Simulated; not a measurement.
## Response to strain in CdS

Base system: CdS in the zinc blende structure (space group F-43m, No. 216).

```
CELL_PARAMETERS angstrom
      0.00000     2.96333     2.96333
      2.96333     0.00000     2.96333
      2.96333     2.96333     0.00000
ATOMIC_POSITIONS crystal
  Cd 0.00000 0.00000 0.00000
  S  0.25000 0.25000 0.25000
```

Cartesian axes are those of the cell as printed.

Strains are applied to the cell and any free atomic positions relax; under biaxial strain the out-of-plane vector relaxes too.

Calculations: DFT with PBE, PAW potentials and a 420 eV plane-wave cutoff, without spin-orbit coupling.

Candidates:
(a) biaxial strain +0.50 %, plane normal [001], relaxed out of plane
(b) biaxial strain −2.00 %, plane normal [001], relaxed out of plane
(c) biaxial strain −2.50 %, plane normal [001], relaxed out of plane
(d) biaxial strain −0.50 %, plane normal [001], relaxed out of plane
(e) biaxial strain −3.00 %, plane normal [001], relaxed out of plane

Task: Order them by out-of-plane strain, lowest first.

Result: (a) biaxial strain +0.50 %, plane normal [001], relaxed out of plane (-0.71 %), (d) biaxial strain −0.50 %, plane normal [001], relaxed out of plane (+0.70 %), (b) biaxial strain −2.00 %, plane normal [001], relaxed out of plane (+2.76 %), (c) biaxial strain −2.50 %, plane normal [001], relaxed out of plane (+3.43 %), (e) biaxial strain −3.00 %, plane normal [001], relaxed out of plane (+4.11 %)

Whether these cells are dynamically stable was not tested.
